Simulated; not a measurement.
```xyz
12
Lattice="8.2650 0.0000 0.0000 4.1325 7.1577 0.0000 4.1325 -2.3859 3.0399" Properties=species:S:1:pos:R:3 pbc="T T T"
Mg     7.2569    -1.7459     2.2799
Mg     5.1405    -0.6399     0.7600
Mg     6.2489     4.7718     0.7600
Mg    10.2810     0.0000     2.2799
Mg     9.2730     3.0258     0.7600
Mg     7.2569     1.7459     2.2799
O      9.2637     1.7299     2.2799
O      7.2662     3.0419     0.7600
O     10.2625     4.7718     0.7600
O      6.2675     0.0000     2.2799
O      3.1337    -0.6560     0.7600
O      9.2637    -1.7299     2.2799
```

A hypothetical four-coordinate polymorph of MgO, not its rock-salt ground state. The cell is strained biaxially in the xy plane and held there, with its height along z and the atoms relaxed. No spin polarisation.

Calculations: PBEsol (PAW; 420 eV plane waves; without spin-orbit coupling). k-mesh 5×5×5 (Γ-centred); smearing 0.05 eV (Fermi–Dirac).

**Question.** What is the computed mean in-plane stress (compression positive)?

**Answer.** -5.0 GPa.

**Question.** Estimate the space group.

**Answer.** R-3c (No. 167).

No symmetry-breaking start was tried, so stability is untested.
